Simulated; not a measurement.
Unnamed-code run on NiPt (P4mm, 2 atoms in the cell): relaxation of the atoms.

Method: LDA (PW92), default PAW files made with PBE (plane waves; the unnamed code).

The change in words: one atom moved by 0.15 angstrom; relax: default → atoms; relax.f_tol: default → 0.001 eV/Å. Reference geometry:
```
NiPt
1.0
    2.69639     0.00000     0.00000
    0.00000     2.69639     0.00000
    0.00000     0.00000     3.56043
Ni Pt
1 1
Direct
  0.50000   0.50000   0.50000
  0.00000   0.00000   0.00000
```
Moments meant for the start (each program seeds them in its own way; μB, in the order of the atoms Ni Pt): 2.0 1.0.

Reference input (self-consistent single point, DFT, LDA (PW92), plane waves, default PAW files made with PBE): basis.ecutwfc = 420 eV; kpoints.mp_grid.grid = 12 12 9; hamiltonian.xc = lda; hamiltonian.pseudopotentials = {kind: paw} (the program's default PAW files); magnetization.spin_polarized = true; scf.occupations.method = fermi_dirac; scf.occupations.width = 0.1 eV. This run's input differs from it in these lines:

```diff
@@ -6,3 +6,3 @@
   atoms:
-    - { symbol: Ni, position_ang: [1.348195, 1.348195, 1.780214], spin: 2.0 }
+    - { symbol: Ni, position_ang: [1.348195, 1.348195, 1.930215], spin: 2.0 }
     - { symbol: Pt, position_ang: [0.000000, 0.000000, 0.000000], spin: 1.0 }
@@ -19,2 +19,4 @@
   occupations: { method: fermi_dirac, width: 0.1 eV }
+relax:
+  f_tol: 0.001
 output:
```

Output (repeated stretches shortened):

```
   [... SCF lines of the steps left out ...]
relax step   1: F+E_penalty+E_count = -18018.44353952 eV  Δ(F+E_penalty+E_count) = +0.000e0 eV  max|allowed force component| = 1.433e0 eV/Å  Δτ_max = 0.0000 Å  (16 SCF iters, dr2 threshold 1.00e-7 eV, accepted)
relax step   2: F+E_penalty+E_count = -18018.53490967 eV  Δ(F+E_penalty+E_count) = -9.137e-2 eV  max|allowed force component| = 5.397e-1 eV/Å  Δτ_max = 0.0464 Å  (15 SCF iters, dr2 threshold 1.00e-4 eV, accepted)
relax step   3: F+E_penalty+E_count = -18018.55031286 eV  Δ(F+E_penalty+E_count) = -1.540e-2 eV  max|allowed force component| = 3.210e-3 eV/Å  Δτ_max = 0.0284 Å  (8 SCF iters, dr2 threshold 1.82e-5 eV, accepted)
relax step   4: F+E_penalty+E_count = -18018.55031310 eV  Δ(F+E_penalty+E_count) = -2.443e-7 eV  max|allowed force component| = 3.297e-3 eV/Å  Δτ_max = 0.0000 Å  (10 SCF iters, accepted)
relax step   5: F+E_penalty+E_count = -18018.55031368 eV  Δ(F+E_penalty+E_count) = -5.767e-7 eV  max|allowed force component| = 7.952e-6 eV/Å  Δτ_max = 0.0002 Å  (6 SCF iters, accepted)
the relaxation is at rest under the 8 symmetry operations that the run kept from its start: a minimum is not shown …
the relaxation's final electronic state is not compared with the one that a single-point calculation of its input finds at the relaxed geometry …
Magnetization: 0.4128 μB (18.2064 up, 17.7936 down)
Absolute magnetization: 0.4373 μB (∫|ρ↑−ρ↓|, with the PAW one-centre terms)
Spin contamination: 0.0027 ħ² per cell (⟨S²⟩ above its minimum at these occupations)
Per-site moments (μB) at R_I (Å): [(0.29461943320927275, 1.0760178183955194), (0.12747213384563397, 1.0760178183955194)]
   [... lines left out ...]
Free energy (F): -18018.550314 eV
Fermi energy:    20.863081 eV
   [... lines left out ...]
  The stress holds the Pulay correction. Without it, at fixed plane waves, as pw.x and ABINIT print it: P = -9.3734 GPa
--- Relaxed structure (5 steps of the walk, 5 accepted, 0 SCFs on fresh bases) ---
  F+E_penalty+E_count = -18018.55031368 eV   max|allowed force component| = 7.952e-6 eV/Å
  atoms:
    - { symbol: Ni, position: [0.5, 0.5, 0.5210649115312893] }
    - { symbol: Pt, position: [7.142623820690761e-35, 0.0, 0.021065135755160617] }
```

The run converged. 

Summary of the result:
```
Item                                                      Value
-----------------------------------------------  --------------
Free energy E − TS (on the zero of these files)  -18018.5503 eV
Fermi level (on the code's own zero)                   20.86 eV
Pressure                                              -9.31 GPa
Size of the cell's spin moment                          0.41 μB
Relaxation steps                                              5
```

The starting cell comes from a database of computed structures (which also holds hypothetical and non-ambient phases and stackings), without a prior relaxation at this level. Its lattice was rescaled by up to half a per cent. For this run, on top of that: one atom moved by 0.15 angstrom. The moments shrank to a small part of their start, a low-spin state that need not be the lowest. The relaxation keeps the symmetry of its start, so its end need not be a minimum. The unnamed code's pressure includes its estimate of the finite-basis (Pulay) stress.

Cost on one core of a shared machine: roughly 2 min.

Keys are those of the unnamed code.
